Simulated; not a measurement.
## By hand: energy change on adding F + H to slab B from HF (gas)

We look at the energy change on adding F + H to slab B from HF (gas). Reaction: cell B + HF (gas) → cell A. A negative value means that the right-hand side lies lower.

A: a slab of TiO2 (rutile, P4₂/mnm) cut along (110), 38 atoms, rectangular cell of 5.93 × 6.57 Å (38.9 Å²), symmetry P1 within 0.02 Å, 10.1 Å thick under 16 Å of vacuum, in-plane vectors held at the crystal's; planes from bottom to top: O2 | Ti4O4 | O2 × 2 | Ti4O4 | O2 × 2 | Ti4O4 | O2 | HF, its two faces unlike (dipole correction applied); added, foreign or displaced atoms, above the top plane: F bound to 1 Ti at 1.77 Å; H bound to 1 O at 0.97 Å; against B it holds F + H more, on a cell with two O atoms in the slab's top plane. Spin state of A with PBE: run without spin.

B: a slab of TiO2 (rutile, P4₂/mnm) cut along (110), 36 atoms, rectangular cell of 5.93 × 6.57 Å (38.9 Å²), symmetry Pmmm within 0.02 Å, 9.0 Å thick under 16 Å of vacuum, in-plane vectors held at the crystal's; planes from bottom to top: (O2 | Ti4O4 | O2) × 3; all atoms within 0.5 Å of the crystal's sites, in a cell too small to show a reconstruction; spin state with PBE: run without spin.

Setting: static, neutral cells (PAW) whose structures rest at the PBE level. The program runs with its default PAW set. Other levels take these structures. The lattices are those relaxed with PBE, so at other levels the solids can be strained, which adds to the spread. Larger cells are relaxed from a start prepared with the learned potential CHGNet, on a coarser mesh till forces fall under 0.03 eV/Å, which some starts already meet. A dispersion term (D3(BJ), or D4 for r2SCAN) was computed beside these levels and is taken off wherever the name lacks it. The PAW files were made for PBE and serve at the other functionals too. Space groups of crystals are read within 0.01 Å.

Total energies of the cells in eV, at zero smearing width. They compare only within one column; the weights balance every element.

```csv
cell,atoms,weight,r2SCAN,LDA
A: TiO2(110) slab with F + H,38,+1,-44578.49081,-43587.65823
B: TiO2(110) slab,36,−1,-43750.74359,-42776.51160
HF (gas),2,−1,-825.60909,-809.04966
```

r2SCAN: (-44578.49081) − (-43750.74359) − (-825.60909) = -2.138 eV.

LDA: (-43587.65823) − (-42776.51160) − (-809.04966) = -2.097 eV.

What follows from the r2SCAN value: Per mole of the reaction as written, -2.138 eV × 96.485 = -206.3 kJ.
